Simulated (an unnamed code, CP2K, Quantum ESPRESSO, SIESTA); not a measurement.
## One structure in several programs: SrTe (P1, 2 atoms in the cell)

Self-consistent single point, at a second geometry (atoms moved at random). First geometry:

```
SrTe
1.0
    0.00000     3.33599     3.33599
    3.33599     0.00000     3.33599
    3.33599     3.33599     0.00000
Sr Te
1 1
Cartesian
  0.00000   0.00000   0.00000
  3.33599   3.33599   3.33599
```

Second geometry:
```xyz
2
Lattice="0.0000 3.3360 3.3360 3.3360 0.0000 3.3360 3.3360 3.3360 0.0000" Properties=species:S:1:pos:R:3 pbc="T T T"
Sr     0.0224     0.0191    -0.0314
Te     3.3136     3.3168     3.3674
```

Shared settings, as the unnamed code writes them: kpoints.mp_grid.grid = 9 9 9; scf.occupations.method = fermi_dirac; scf.occupations.width = 0.0007 Ry. Potentials and cutoffs stand in the table.

```tsv
code	model	ΔF from the first geometry (meV/atom)	pressure (GPa)	largest force (eV/Å)	gap on the mesh (eV)	cutoff
SIESTA	GGA PBE, numerical atomic orbitals DZP, PseudoDojo PBE standard norm-conserving potentials (rewritten from UPF to PSML)	8.4	2.34	0.383	2.804	grid 300 Ry
Quantum ESPRESSO	PBE, SSSP 1.1.2 efficiency (PBE) pseudopotentials	4.8	0.77	0.221	1.743	40 Ry
unnamed code	PBE, default PAW files	4.8	0.77	0.221	1.783	30.9 Ry
CP2K	PBE, GPW, DZVP-MOLOPT-SR-GTH basis, GTH-PBE potentials (GTH_POTENTIALS)	4.8	0.94	0.225	2.145	grid 500 Ry
```

Gaps are read on the mesh.

On the unnamed code's run: spin-orbit coupling is off.

The spread over the programs that give each value: ΔF from the first geometry within 3.6 meV/atom; pressure within 1.57 GPa; largest force within 0.162 eV/Å; gap on the mesh within 1.061 eV.

SIESTA and CP2K use small atom-centred bases, whose incompleteness enters pressures, forces and empty levels differently from a plane-wave cutoff. The unnamed code's pressure is given at a fixed set of plane waves, as the other plane-wave codes print theirs. In the pressure, SIESTA (by 1.57) lies more than 1 GPa from the median of the plane-wave programs. In the gap, SIESTA (by 1.041) and CP2K (by 0.382) lie more than 0.12 eV from the median of the plane-wave programs. In the force vectors, SIESTA (by 0.162) lies more than 0.08 eV/Å from the median of the plane-wave programs.

The starting cell has typed, rounded lattice constants, without a prior relaxation at this level. Its lattice was rescaled by a random factor within 2.5 % of one. For this run, on top of that: atoms moved at random.

Keys are those of the unnamed code.
